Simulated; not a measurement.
Take HfS2 in the CdI2 type structure (space group P-3m1, No. 164; a = 3.606 Å, c = 5.768 Å; layered, stacked along the Cartesian z axis) as the base. Axes: x lies along a and z along c of the hexagonal cell.

The values are results of PBE-D3(BJ) (plane waves to 420 eV, PAW, scalar-relativistic without spin-orbit coupling), not measurements.

Before the change:

Band gap: 0.85 eV
Smallest direct gap: 1.81 eV
Shortest interatomic distance: 2.541 Å
Pressure: 0.00 GPa

The change: uniaxial strain ε_xx = +0.50 %, all other strain components held at zero, atoms relaxed at fixed cell.

Q: What does the calculation give for the band gap after the change?

A: The band gap goes up by 0.016 eV, from 0.85 eV to 0.86 eV.

Q: What happens to the smallest direct gap?

A: The smallest direct gap decreases by 0.01 eV to 1.80 eV.

Q: Estimate the effect on the shortest interatomic distance.

A: The shortest interatomic distance is nearly the same (2.541 Å against 2.540 Å).

Q: What happens to the pressure?

A: The pressure (mean of the normal stresses, compression positive) goes from zero to -0.29 GPa.

With Hf present, leaving out spin-orbit coupling can change the band edges. Whether these cells are dynamically stable was not tested.

The program is an electronic-structure code.
